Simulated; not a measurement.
Si (diamond structure), cut as [100] wire, round, centred on atom, 0.65 nm across, its surface bonds capped with hydrogen (9 Si and 12 H atoms per period); geometry relaxed with PBE. The relaxation kept the symmetry of its start, so a lower minimum of less symmetry isn't excluded. The period along the axis is held at the bulk value. With PBE the gap on the k-mesh of the run is 3.94 eV. k-points: Γ-centred 1×1×5 mesh; occupations: Fermi-Dirac, 0.020 eV; spin polarisation not allowed. Scalar-relativistic, no spin-orbit coupling.

**Question.** What gap does HSE06 give on the same geometry and mesh?

**Answer.** 4.85 eV, wider by 0.91 eV.
